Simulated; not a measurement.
Cell and atoms of molten Si₁₆O₂₄C₁₆H₄₀: The frame is taken from the liquid, at a set temperature of 2200 K (mean kinetic temperature of the stretch 2208 K), run with the CHGNet potential and a short-range wall. O atoms were pushed apart under 1.9 Å during the dynamics, to hinder bonds among them. The volume is set by the preparation, not predicted. It is a model cell: composition and starting density were chosen by hand, and all elements were melted together. Levels lie close to the Fermi energy in this frame, and no moments were tried. The stretch lasted under a few ps.

```
C2H5O3Si2
1.0
   11.38288     0.00000     0.00000
    0.00000    11.38288     0.00000
    0.00000     0.00000    11.38288
Si O C H
16 24 16 40
Direct
  0.39723   0.41872   0.97931
  0.47284   0.19688   0.58798
  0.30148   0.62547   0.38203
  0.41062   0.50301   0.72478
  0.87121   0.24510   0.08904
  0.84137   0.61845   0.86235
  0.62698   0.52080   0.41121
  0.69854   0.25186   0.90673
  0.09535   0.21877   0.98342
  0.88747   0.89902   0.58603
  0.47410   0.69844   0.51646
  0.63013   0.10738   0.14310
  0.64416   0.77316   0.54668
  0.11073   0.76768   0.21255
  0.65036   0.31436   0.32686
  0.00379   0.41605   0.27890
  0.14212   0.47428   0.71055
  0.22452   0.12512   0.17275
  0.00534   0.86428   0.68015
  0.37821   0.04965   0.58201
  0.59016   0.09741   0.57398
  0.53192   0.31833   0.45339
  0.91018   0.52904   0.29400
  0.14005   0.69537   0.08925
  0.74059   0.61088   0.11869
  0.58550   0.55514   0.94111
  0.27235   0.98059   0.94156
  0.72778   0.70502   0.81932
  0.31991   0.72307   0.47331
  0.76811   0.83374   0.63166
  0.76778   0.88178   0.10352
  0.50290   0.79850   0.62638
  0.18088   0.70121   0.30899
  0.94560   0.80384   0.49107
  0.62350   0.18743   0.28199
  0.78140   0.13315   0.12913
  0.58507   0.30571   0.80745
  0.71552   0.03006   0.75880
  0.80763   0.29276   0.64962
  0.20910   0.86711   0.16872
  0.54976   0.42434   0.79339
  0.81747   0.32524   0.97078
  0.71183   0.09905   0.83041
  0.24747   0.10556   0.27256
  0.01628   0.13727   0.39897
  0.05274   0.23590   0.34787
  0.30571   0.96625   0.60452
  0.24177   0.46366   0.72920
  0.00648   0.89369   0.79226
  0.28475   0.96670   0.83887
  0.77046   0.64165   0.02345
  0.32066   0.54433   0.06455
  0.51301   0.51096   0.86222
  0.27985   0.90929   0.73414
  0.06321   0.34170   0.40839
  0.78831   0.87712   0.00069
  0.45800   0.36926   0.46236
  0.00165   0.12303   0.49121
  0.21125   0.49221   0.05641
  0.10546   0.20565   0.26083
  0.82659   0.01645   0.56335
  0.28143   0.89302   0.53181
  0.42032   0.30109   0.05859
  0.01600   0.84799   0.28435
  0.62725   0.46466   0.29118
  0.68849   0.60163   0.33697
  0.79689   0.51608   0.77043
  0.06898   0.06551   0.37941
  0.79976   0.40987   0.94586
  0.44704   0.72017   0.19876
  0.36045   0.59601   0.14363
  0.02506   0.79186   0.47608
  0.04060   0.30199   0.88502
  0.01341   0.19307   0.10346
  0.39476   0.70226   0.25155
  0.21160   0.29690   0.97934
  0.13748   0.76884   0.04281
  0.08489   0.93062   0.83569
  0.16005   0.37571   0.41981
  0.82144   0.34399   0.71647
  0.68018   0.63627   0.53754
  0.60718   0.01130   0.54365
  0.74036   0.28271   0.40891
  0.44543   0.22703   0.73129
  0.27004   0.84227   0.10759
  0.60022   0.19742   0.02354
  0.96802   0.63202   0.85682
  0.32967   0.61908   0.99472
  0.71517   0.79052   0.82418
  0.88028   0.83614   0.95091
  0.40465   0.61406   0.79695
  0.21527   0.83400   0.72116
  0.89110   0.32712   0.22340
  0.84518   0.50463   0.23521
  0.77658   0.34963   0.57966
  0.59998   0.98547   0.12562
```

Calculation: PBE, scalar-relativistic without spin-orbit coupling (plane waves to 420 eV, PAW). Sampling: the zone centre alone; Fermi-Dirac width 0.1 eV; no spin polarisation. One k-point is coarse where levels lie close to the Fermi energy, as here: forces can move by some tenths of an eV/Å on a denser mesh.

Question: What static pressure (without the ions' kinetic part) does the frame have on this sampling and cutoff?

Answer: -1.37 GPa

Question: List the forces that the calculation returns.

Answer: 
| atom | Fx | Fy | Fz |
|---|---|---|---|
| Si1 | -1.44 | -0.22 | 1.29 |
| Si2 | 0.80 | -2.91 | 0.12 |
| Si3 | -3.39 | -2.32 | -4.20 |
| Si4 | -0.18 | -0.20 | -2.41 |
| Si5 | -0.39 | -0.64 | 2.41 |
| Si6 | -4.02 | -0.14 | -0.94 |
| Si7 | -0.55 | 1.46 | 3.75 |
| Si8 | -2.47 | -0.81 | -1.44 |
| Si9 | 1.05 | 0.08 | -2.31 |
| Si10 | -0.37 | -2.58 | -0.40 |
| Si11 | -3.43 | -0.83 | 0.38 |
| Si12 | 2.72 | 4.18 | 0.96 |
| Si13 | 3.45 | 2.26 | 1.51 |
| Si14 | 0.92 | 2.37 | -0.10 |
| Si15 | -1.19 | 2.27 | 2.34 |
| Si16 | -0.59 | 1.06 | 0.31 |
| O17 | 0.33 | -0.05 | -0.08 |
| O18 | 1.84 | -1.14 | 4.08 |
| O19 | 0.77 | 1.97 | 1.47 |
| O20 | -2.33 | -1.17 | 0.27 |
| O21 | -0.22 | -0.15 | -0.61 |
| O22 | -1.31 | -0.07 | 0.28 |
| O23 | -1.37 | -0.78 | -1.52 |
| O24 | -2.68 | -0.37 | -1.22 |
| O25 | 0.61 | 0.80 | -2.27 |
| O26 | -2.21 | 0.56 | 0.32 |
| O27 | 0.84 | 0.51 | -1.34 |
| O28 | 0.82 | 0.08 | -0.43 |
| O29 | 2.86 | 2.90 | 3.73 |
| O30 | -1.92 | -0.82 | -1.23 |
| O31 | 0.59 | -0.11 | -0.99 |
| O32 | 1.51 | -1.67 | -1.09 |
| O33 | 1.84 | -3.29 | 3.60 |
| O34 | -2.88 | 1.23 | -0.36 |
| O35 | -1.57 | -3.82 | -3.70 |
| O36 | -0.68 | -0.08 | -0.65 |
| O37 | 1.06 | 1.83 | 0.86 |
| O38 | -0.30 | -1.24 | -1.46 |
| O39 | -1.09 | 1.65 | -2.68 |
| O40 | 1.63 | 2.03 | -1.02 |
| C41 | -0.99 | -3.70 | -3.76 |
| C42 | -0.37 | -2.68 | 0.00 |
| C43 | 0.68 | 2.15 | 2.33 |
| C44 | -0.44 | 0.46 | -4.24 |
| C45 | 0.15 | -0.54 | 1.72 |
| C46 | 2.28 | -3.31 | -2.04 |
| C47 | 1.60 | -1.99 | 1.76 |
| C48 | 0.34 | 0.13 | 0.60 |
| C49 | -2.60 | -0.11 | 0.74 |
| C50 | -0.87 | -1.83 | 0.38 |
| C51 | 0.76 | -1.40 | 1.72 |
| C52 | -0.83 | -0.31 | -1.56 |
| C53 | 4.25 | 0.50 | 5.48 |
| C54 | -0.30 | 2.22 | -3.28 |
| C55 | 1.33 | 3.80 | -0.56 |
| C56 | 0.51 | -0.22 | 0.59 |
| H57 | 1.60 | -0.73 | -0.67 |
| H58 | -1.05 | 1.02 | 0.83 |
| H59 | 3.50 | 2.17 | 0.83 |
| H60 | -1.79 | 1.66 | 2.02 |
| H61 | 1.55 | -0.11 | -0.01 |
| H62 | 0.27 | 2.15 | 1.39 |
| H63 | 0.38 | 1.10 | -0.44 |
| H64 | 0.62 | -1.33 | -1.56 |
| H65 | -0.34 | -2.17 | -2.30 |
| H66 | 0.78 | 1.40 | -0.91 |
| H67 | 0.78 | 0.78 | 1.28 |
| H68 | 0.35 | -2.37 | -1.79 |
| H69 | 0.25 | 2.96 | -0.38 |
| H70 | -1.43 | -0.34 | 1.68 |
| H71 | -1.36 | -1.92 | -1.01 |
| H72 | 2.00 | -0.06 | -0.29 |
| H73 | -0.05 | -0.47 | 1.04 |
| H74 | -1.01 | 0.61 | -0.37 |
| H75 | 1.96 | 0.78 | -1.81 |
| H76 | -0.07 | 0.14 | 0.58 |
| H77 | -0.01 | -0.94 | -0.62 |
| H78 | 0.77 | -0.35 | -0.81 |
| H79 | -1.58 | -0.81 | 0.14 |
| H80 | 0.12 | 0.40 | -0.24 |
| H81 | -0.01 | 0.08 | 0.47 |
| H82 | -1.30 | 2.91 | 0.92 |
| H83 | 1.26 | 0.37 | 0.65 |
| H84 | 0.29 | -0.50 | -1.43 |
| H85 | -1.60 | 0.58 | 1.79 |
| H86 | 0.01 | -0.58 | 0.39 |
| H87 | 0.58 | 0.40 | 0.23 |
| H88 | -0.76 | -1.35 | 0.86 |
| H89 | 0.65 | -0.67 | 0.13 |
| H90 | -0.82 | 0.68 | 0.20 |
| H91 | -0.53 | 0.39 | -0.46 |
| H92 | 1.03 | 0.93 | 0.54 |
| H93 | 0.23 | -0.31 | -0.67 |
| H94 | 1.29 | 1.26 | 1.36 |
| H95 | 1.21 | -1.99 | 2.88 |
| H96 | -0.37 | -0.76 | 0.49 |
(forces in eV/Å)
